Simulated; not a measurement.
Formation energies of neutral defects against the elements (graphite for carbon, diatomic gases, S8), in fcc Cu (eV), each at one geometry relaxed with PBE and evaluated with PBE, r2SCAN. Details: 32-site cell; 6×6×6 shifted k-points; no spin–orbit coupling; no Hubbard U; finite-size errors of tenths of an eV; the relaxation kept the symmetry of the starting site.

```json
[
 {"defect": "Sn on the Cu site", "PBE": "0.43", "r2SCAN": "0.04"},
 {"defect": "Cl on the Cu site", "PBE": "1.66", "r2SCAN": "1.32"},
 {"defect": "P on the Cu site", "PBE": "0.12", "r2SCAN": "0.08"},
 {"defect": "Rh on the Cu site", "PBE": "0.01", "r2SCAN": "-0.13"},
 {"defect": "Zn on the Cu site", "PBE": "-0.25", "r2SCAN": "-0.36"},
 {"defect": "B on the Cu site", "PBE": "1.94", "r2SCAN": "2.08"},
 {"defect": "In on the Cu site", "PBE": "0.46", "r2SCAN": "0.01"},
 {"defect": "S on the Cu site", "PBE": "0.69", "r2SCAN": "0.47"},
 {"defect": "Re on the Cu site", "PBE": "1.86", "r2SCAN": "1.76"}
]
```

PBE less r2SCAN: over the 9 rows with both numbers (drawn at random from the settled rows of this host; unsettled states are left out), mean 0.18 eV, median 0.14 eV, mean size 0.21 eV, from -0.14 to 0.44 eV.
